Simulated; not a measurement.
A structure of Pt 18R (hcccch) (a stacking that need not occur in nature) off equilibrium:

```xyz
18
Lattice="2.8086 0.0000 0.0000 -1.4043 2.4324 0.0000 0.0000 0.0000 41.2785" Properties=species:S:1:pos:R:3 pbc="T T T"
Pt     0.0000     0.0000     0.0000
Pt     0.0000     3.2431     2.2932
Pt     0.0000     1.6216     4.5865
Pt     0.0000     0.0000     6.8797
Pt     0.0000     3.2431     9.1730
Pt     0.0000     1.6216    11.4663
Pt     0.0000     3.2431    13.7595
Pt     0.0000     1.6216    16.0527
Pt     0.0000     0.0000    18.3460
Pt     0.0000     3.2431    20.6393
Pt     0.0000     1.6216    22.9325
Pt     0.0000     0.0000    25.2257
Pt     0.0000     1.6216    27.5190
Pt     0.0000     0.0000    29.8122
Pt     0.0000     3.2431    32.1055
Pt     0.0000     1.6216    34.3987
Pt     0.0000     0.0000    36.6920
Pt     0.0000     3.2431    38.9853
```

The numbers are results of PBE (plane waves to 420 eV, PAW), not measurements. No spin–orbit coupling. Its k-point mesh 27×27×3, Fermi–Dirac width 0.1 eV.

What forces act on the atoms (eV/Å, in the order given), and what is the pressure?


```json
[
 {"atom": "Pt1", "Fx": "0.000", "Fy": "0.000", "Fz": "0.170"},
 {"atom": "Pt2", "Fx": "0.000", "Fy": "0.000", "Fz": "0.168"},
 {"atom": "Pt3", "Fx": "0.000", "Fy": "0.000", "Fz": "-0.023"},
 {"atom": "Pt4", "Fx": "0.000", "Fy": "0.000", "Fz": "0.023"},
 {"atom": "Pt5", "Fx": "0.000", "Fy": "0.000", "Fz": "-0.168"},
 {"atom": "Pt6", "Fx": "0.000", "Fy": "0.000", "Fz": "-0.170"},
 {"atom": "Pt7", "Fx": "0.000", "Fy": "0.000", "Fz": "0.170"},
 {"atom": "Pt8", "Fx": "0.000", "Fy": "0.000", "Fz": "0.168"},
 {"atom": "Pt9", "Fx": "0.000", "Fy": "0.000", "Fz": "-0.023"},
 {"atom": "Pt10", "Fx": "0.000", "Fy": "0.000", "Fz": "0.023"},
 {"atom": "Pt11", "Fx": "0.000", "Fy": "0.000", "Fz": "-0.168"},
 {"atom": "Pt12", "Fx": "0.000", "Fy": "0.000", "Fz": "-0.170"},
 {"atom": "Pt13", "Fx": "0.000", "Fy": "0.000", "Fz": "0.170"},
 {"atom": "Pt14", "Fx": "0.000", "Fy": "0.000", "Fz": "0.168"},
 {"atom": "Pt15", "Fx": "0.000", "Fy": "0.000", "Fz": "-0.023"},
 {"atom": "Pt16", "Fx": "0.000", "Fy": "0.000", "Fz": "0.023"},
 {"atom": "Pt17", "Fx": "0.000", "Fy": "0.000", "Fz": "-0.168"},
 {"atom": "Pt18", "Fx": "0.000", "Fy": "0.000", "Fz": "-0.170"}
]
```

Pressure: 0.45 GPa.
